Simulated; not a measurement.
A structure of (SrVO3)4/(KTaO3)4 cubic perovskite (001) superlattice on SrVO3 (untilted, as the cell's symmetry holds it, where a distortion can lie lower) off equilibrium:

```yaml
crystal:
  lattice:
    - [3.85821, 0.00000, 0.00000]
    - [0.00000, 3.85821, 0.00000]
    - [0.00000, 0.00000, 31.95039]
  atoms:
    - { symbol: Sr, position: [0.00000, 0.00000, 0.00000] }
    - { symbol: O, position: [0.50000, 0.50000, 0.00000] }
    - { symbol: V, position: [0.50000, 0.50000, 0.06038] }
    - { symbol: O, position: [0.50000, 0.00000, 0.06038] }
    - { symbol: O, position: [0.00000, 0.50000, 0.06038] }
    - { symbol: Sr, position: [0.00000, 0.00000, 0.12076] }
    - { symbol: O, position: [0.50000, 0.50000, 0.12076] }
    - { symbol: V, position: [0.50000, 0.50000, 0.18113] }
    - { symbol: O, position: [0.50000, 0.00000, 0.18113] }
    - { symbol: O, position: [0.00000, 0.50000, 0.18113] }
    - { symbol: Sr, position: [0.00000, 0.00000, 0.24151] }
    - { symbol: O, position: [0.50000, 0.50000, 0.24151] }
    - { symbol: V, position: [0.50000, 0.50000, 0.30189] }
    - { symbol: O, position: [0.50000, 0.00000, 0.30189] }
    - { symbol: O, position: [0.00000, 0.50000, 0.30189] }
    - { symbol: Sr, position: [0.00000, 0.00000, 0.36227] }
    - { symbol: O, position: [0.50000, 0.50000, 0.36227] }
    - { symbol: V, position: [0.50000, 0.50000, 0.42265] }
    - { symbol: O, position: [0.50000, 0.00000, 0.42265] }
    - { symbol: O, position: [0.00000, 0.50000, 0.42265] }
    - { symbol: K, position: [0.00000, 0.00000, 0.48515] }
    - { symbol: O, position: [0.50000, 0.50000, 0.48515] }
    - { symbol: Ta, position: [0.50000, 0.50000, 0.54977] }
    - { symbol: O, position: [0.50000, 0.00000, 0.54977] }
    - { symbol: O, position: [0.00000, 0.50000, 0.54977] }
    - { symbol: K, position: [0.00000, 0.00000, 0.61439] }
    - { symbol: O, position: [0.50000, 0.50000, 0.61439] }
    - { symbol: Ta, position: [0.50000, 0.50000, 0.67901] }
    - { symbol: O, position: [0.50000, 0.00000, 0.67901] }
    - { symbol: O, position: [0.00000, 0.50000, 0.67901] }
    - { symbol: K, position: [0.00000, 0.00000, 0.74363] }
    - { symbol: O, position: [0.50000, 0.50000, 0.74363] }
    - { symbol: Ta, position: [0.50000, 0.50000, 0.80826] }
    - { symbol: O, position: [0.50000, 0.00000, 0.80826] }
    - { symbol: O, position: [0.00000, 0.50000, 0.80826] }
    - { symbol: K, position: [0.00000, 0.00000, 0.87288] }
    - { symbol: O, position: [0.50000, 0.50000, 0.87288] }
    - { symbol: Ta, position: [0.50000, 0.50000, 0.93750] }
    - { symbol: O, position: [0.50000, 0.00000, 0.93750] }
    - { symbol: O, position: [0.00000, 0.50000, 0.93750] }
```

All values below come from PBE (plane waves to 420 eV, PAW). Scalar-relativistic, without spin–orbit coupling; the runs are not spin-polarised. Its k-point mesh 10×10×1, Fermi–Dirac width 0.05 eV.

What forces act on the atoms (eV/Å, in the order given), and what is the pressure?


| atom | Fx | Fy | Fz |
|---|---|---|---|
| Sr1 | 0.000 | 0.000 | 1.051 |
| O2 | 0.000 | 0.000 | -1.153 |
| V3 | 0.000 | 0.000 | 1.501 |
| O4 | 0.000 | 0.000 | -0.420 |
| O5 | 0.000 | 0.000 | -0.420 |
| Sr6 | 0.000 | 0.000 | 0.108 |
| O7 | 0.000 | 0.000 | 0.078 |
| V8 | 0.000 | 0.000 | -0.101 |
| O9 | 0.000 | 0.000 | -0.006 |
| O10 | 0.000 | 0.000 | -0.006 |
| Sr11 | 0.000 | 0.000 | 0.033 |
| O12 | 0.000 | 0.000 | -0.163 |
| V13 | 0.000 | 0.000 | 0.302 |
| O14 | 0.000 | 0.000 | -0.086 |
| O15 | 0.000 | 0.000 | -0.086 |
| Sr16 | 0.000 | 0.000 | 0.488 |
| O17 | 0.000 | 0.000 | -0.148 |
| V18 | 0.000 | 0.000 | 1.783 |
| O19 | 0.000 | 0.000 | -0.652 |
| O20 | 0.000 | 0.000 | -0.652 |
| K21 | 0.000 | 0.000 | -0.181 |
| O22 | 0.000 | 0.000 | -0.059 |
| Ta23 | 0.000 | 0.000 | -0.843 |
| O24 | 0.000 | 0.000 | 0.167 |
| O25 | 0.000 | 0.000 | 0.167 |
| K26 | 0.000 | 0.000 | -0.118 |
| O27 | 0.000 | 0.000 | 0.600 |
| Ta28 | 0.000 | 0.000 | -0.841 |
| O29 | 0.000 | 0.000 | 0.172 |
| O30 | 0.000 | 0.000 | 0.172 |
| K31 | 0.000 | 0.000 | -0.123 |
| O32 | 0.000 | 0.000 | 0.601 |
| Ta33 | 0.000 | 0.000 | -0.871 |
| O34 | 0.000 | 0.000 | 0.197 |
| O35 | 0.000 | 0.000 | 0.197 |
| K36 | 0.000 | 0.000 | -0.276 |
| O37 | 0.000 | 0.000 | 0.481 |
| Ta38 | 0.000 | 0.000 | -2.008 |
| O39 | 0.000 | 0.000 | 0.556 |
| O40 | 0.000 | 0.000 | 0.556 |

Pressure: 7.68 GPa.
